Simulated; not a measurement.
Output of an unnamed-code run (abridged):

```
WARN the atoms were moved onto the symmetric positions of the space group found under crystal.symmetry.tolerance 1.0e-5 (fractional …
WARN basis.ecutwfc = 420 eV, the default
WARN dft: RAYON_NUM_THREADS=1 ignored (pool sized by the plan → 1); use --threads N
Pseudopotentials: kind: paw
Pseudopotential: Ga, paw, valence charge 13
Pseudopotential: S, paw, valence charge 6
Crystal: 8 atoms, lattice volume = 185.980 Å³
Basis set: ecut = 420 eV, 3595 PW (Γ), exchange–correlation on 50×50×240 points (8 copies of the dense FFT grid, shifted against one another)
Bands: 46, of which v1, the nominal top of the filled ones, is band 38 counted from 1 (37 counted from 0)
Symmetry: 24 space group operations
Space group: P63/mmc (ITA 194), of the structure as read, at distance tolerance 5.7e-5 Å
k-points: 28 of 200
PAW frozen core: Ga, regenerated for the run's functional, and the local potential with it
PAW frozen core: S, regenerated for the run's functional, and the local potential with it
Initial density: superposition of atomic densities (neutral atoms: chi_scale 0, normalization atom), corrected by the library's trained network
Initial wavefunctions: pseudopotential atomic-orbital guess
Eigensolver: davidson
Functional: x = revpbe(κ = 1.245, μ = 0.2195149727645171), c = pbe(β = 0.06672455060314922)
SCF iter   1: F=—  HF=-18771.523240 eV  |F-HF|=—  |Δ(HF+E_count)|=         —  Δρ=2.53e-3  dr2=7.29e-3  ethr=1.77e-3  ⟨swp⟩=4.9  Hψ=4310  notcnv=0  defer=143
all-band conjugate gradients solve this SCF's bands
preconditioner: auto → Resta (q_TF=auto, 2.350 Å⁻¹)
SCF iter   2: F=—  HF=-18771.517484 eV  |F-HF|=—  |Δ(HF+E_count)|=   5.76e-3  Δρ=1.04e-3  dr2=1.83e-3  ethr=9.59e-6  ⟨swp⟩=2.0  Hψ=2634  notcnv=0  defer=167
SCF iter   3: F=—  HF=-18771.517691 eV  |F-HF|=—  |Δ(HF+E_count)|=   2.07e-4  Δρ=6.39e-4  dr2=5.89e-4  ethr=2.41e-6  ⟨swp⟩=2.0  Hψ=2304  notcnv=0  defer=168
SCF iter   4: F=—  HF=-18771.518175 eV  |F-HF|=—  |Δ(HF+E_count)|=   4.84e-4  Δρ=3.02e-4  dr2=1.91e-4  ethr=7.76e-7  ⟨swp⟩=2.0  Hψ=1569  notcnv=0  defer=158
SCF iter   5: F=—  HF=-18771.518347 eV  |F-HF|=—  |Δ(HF+E_count)|=   1.72e-4  Δρ=9.12e-5  dr2=1.92e-5  ethr=2.52e-7  ⟨swp⟩=2.0  Hψ=1575  notcnv=0  defer=118
SCF iter   6: F=—  HF=-18771.518505 eV  |F-HF|=—  |Δ(HF+E_count)|=   1.57e-4  Δρ=1.65e-5  dr2=8.49e-7  ethr=2.53e-8  ⟨swp⟩=2.0  Hψ=2248  notcnv=0  defer=107
SCF iter   7: F=-18771.518508 eV  HF=-18771.518507 eV  |F-HF|=1.25e-7  |Δ(HF+E_count)|=   2.66e-6  Δρ=7.66e-6  dr2=6.34e-8  ethr=1.32e-10  ⟨swp⟩=10.0  Hψ=7142  notcnv=0
SCF 1 converged in 7 iterations: F = -18771.518508 eV  dr2 = 6.34e-8
SCF converged after 7 iterations
Free energy (F): -18771.518508 eV
Harris-Foulkes:  -18771.518507 eV  (|F-HF|=1.25e-7)
Internal energy: -18771.518508 eV  (E = F + TS)
E sigma→0 (E₀):  -18771.518508 eV
Fermi energy:    5.386814 eV
--- Per-component energies (eV) ---
  E_band       = -369.341586
  E_kinetic    = 884.857096
  E_local      = -10655.849319  (includes V_loc(G=0)·N_el)
  E_nonlocal   = 1813.736371
  E_hartree    = 4915.108589
  E_xc         = -662.745117
  E_vxc        = -577.019908  (∫ρ·V_xc dr)
  E_paw        = -10384.321889  (= ΣΔE_a)
  E_vpaw       = -1665.301414  (= ΣTr[D̂ρ^β])
  E_aug_tail   = -0.000422  (compensation charges beyond the density's cutoff)
  E_ewald      = -4681.836282
  E_core_change = -0.467534  (= ΣΔE_core)
  E_smearing   = -0.000000  (= −TS)
  E_closure    = -0.000000  (closes the sum)
  Σ components = -18771.518508   (vs F -18771.518508, Δ=0.00e0)
--- Forces (eV/Å), atoms counted from 1 ---
  atom   1  Ga     0.00000000    -0.00000000    -0.04149079
  atom   2  Ga     0.00000000     0.00000000     0.04149079
  atom   3  Ga     0.00000000     0.00000000    -0.04149079
  atom   4  Ga     0.00000000    -0.00000000     0.04149079
  atom   5  S      0.00000000    -0.00000000    -0.01233240
  atom   6  S     -0.00000000     0.00000000     0.01233240
  atom   7  S      0.00000000     0.00000000    -0.01233240
  atom   8  S     -0.00000000    -0.00000000     0.01233240
  max |Σ_I F_I| component: 9.25e-18 eV/Å
--- Stress (GPa, compression-positive) ---
        1.184440       0.000000       0.000000
        0.000000       1.184440      -0.000000
        0.000000      -0.000000       1.395146
  P = ⅓ Tr σ = 1.2547 GPa (12.547 kbar)
  The stress holds the Pulay correction. Without it, at fixed plane waves, as pw.x and ABINIT print it: P = 1.2229 GPa
--- Band table (eV; the first three rows and the last of 28) ---
  k-point 0: bands = ["-9.3379", "-9.3370", "-9.2237", "-9.2237", "-9.2237", "-9.2237", "-9.1753", "-9.1753", "-9.1753", "-9.1753", "-9.1460", "-9.1460", "-9.1460", "-9.1460", "-9.0684", "-9.0621", "-9.0046", "-9.0046", "-9.0046", "-9.0046", [...]
  k-point 1: bands = ["-9.3375", "-9.3375", "-9.2237", "-9.2237", "-9.2237", "-9.2237", "-9.1753", "-9.1753", "-9.1753", "-9.1753", "-9.1460", "-9.1460", "-9.1460", "-9.1460", "-9.0653", "-9.0653", "-9.0046", "-9.0046", "-9.0046", "-9.0046", [...]
  k-point 2: bands = ["-9.3458", "-9.3442", "-9.2458", "-9.2445", "-9.2238", "-9.2204", "-9.2204", "-9.2203", "-9.1697", "-9.1697", "-9.1489", "-9.1489", "-9.1441", "-9.1441", "-9.0530", "-9.0503", "-9.0053", "-9.0053", "-8.9867", "-8.9865", [...]
  k-point 27: bands = ["-9.4693", "-9.4693", "-9.4098", "-9.4098", "-9.2669", "-9.2669", "-9.2223", "-9.2223", "-9.1533", "-9.1533", "-9.1278", "-9.1278", "-9.1243", "-9.1243", "-9.0407", "-9.0407", "-9.0280", "-9.0280", "-8.8868", "-8.8868", [...]
```

The structure:

```xyz
8
Lattice="3.6389 0.0000 0.0000 -1.8194 3.1514 0.0000 0.0000 0.0000 16.2180" Properties=species:S:1:pos:R:3 pbc="T T T"
Ga     0.0000     2.1009     5.2944
Ga     1.8194     1.0505    10.9237
Ga     1.8194     1.0505    13.4034
Ga     0.0000     2.1009     2.8146
S      0.0000     2.1009    14.4851
S      1.8194     1.0505     1.7329
S      1.8194     1.0505     6.3761
S      0.0000     2.1009     9.8419
```

Task: Write an input that gives this output.

Result: Other spellings and defaults could give the same log, and not every line can be read from it. The input that was run (DFT, revPBE, plane waves, default PAW files made with PBE):

Unnamed-code input:
```yaml
# GaS
crystal:
  lattice:
    - [3.638884, 0.000000, 0.000000]
    - [-1.819442, 3.151366, 0.000000]
    - [0.000000, 0.000000, 16.218046]
  atoms:
    - { symbol: Ga, position: [0.333333, 0.666667, 0.326450] }
    - { symbol: Ga, position: [0.666667, 0.333333, 0.673550] }
    - { symbol: Ga, position: [0.666667, 0.333333, 0.826450] }
    - { symbol: Ga, position: [0.333333, 0.666667, 0.173550] }
    - { symbol: S, position: [0.333333, 0.666667, 0.893150] }
    - { symbol: S, position: [0.666667, 0.333333, 0.106850] }
    - { symbol: S, position: [0.666667, 0.333333, 0.393150] }
    - { symbol: S, position: [0.333333, 0.666667, 0.606850] }
kpoints:
  mp_grid:
    grid: [10, 10, 2]
hamiltonian:
  xc: revpbe
  pseudopotentials:
    kind: paw
scf:
  occupations:
    method: fixed
output:
  forces: true
  eigenvalues: true
  stress: true
```

The starting cell comes from a database of computed structures (which also holds hypothetical and non-ambient phases and stackings), without a prior relaxation at this level. Its lattice was rescaled by a random factor within 2.5 % of one. The unnamed code's pressure includes its estimate of the finite-basis (Pulay) stress.

The unnamed code is a quantum-chemistry and plane-wave program.
